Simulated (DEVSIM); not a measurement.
Structure: Ti/ZrO2/SiO2/n-Si capacitor, at 300 K.

```tsv
layer (left to right)	material	thickness (nm)	Nd (cm⁻³)
1	ZrO2	11.0	-
2	SiO2	0.900	-
3	Si	3600	2.5e16
```

Metal gate on the left, work function 4.33 eV. Fixed charge at the semiconductor interface 0 cm⁻² (in units of +e); no interface traps.

The device is made up for the run: typed textbook-type constants, with dimensions and the other settings drawn at random. Values at 300 K.

```csv
parameter,ZrO2,SiO2,Si
gap (eV),5.7,9,1.124
affinity (eV),2.6,0.9,4.05
permittivity,25,3.9,11.7
Nc (cm⁻³),-,-,2.86e19
Nv (cm⁻³),-,-,3.1e19
```

Model (solved in DEVSIM): 1D Poisson equation in equilibrium, Boltzmann statistics, complete ionisation; no quantum confinement or tunnelling. Metal contacts follow the ideal Schottky-Mott rule: no Fermi-level pinning, no interface dipoles.

The interface trap density was swept, all else fixed.

| interface trap density (cm^-2 eV^-1) | flat-band voltage (V) | minimum of the low-frequency capacitance (μF/cm²) | threshold voltage (band bending 2φF) (V) |
|---|---|---|---|
| 0 | 0.10 | 0.0562 | -0.72 |
| 1e10 | 0.10 | 0.0576 | -0.72 |
| 1e11 | 0.10 | 0.0708 | -0.72 |
| 3e11 | 0.11 | 0.0989 | -0.73 |
| 1e12 | 0.14 | 0.188 | -0.77 |
| 2e12 | 0.19 | 0.295 | -0.81 |

From the first row to the last the flat-band voltage goes from 0.10 to 0.19. From the first row to the last the minimum of the low-frequency capacitance goes from 0.0562 to 0.295.
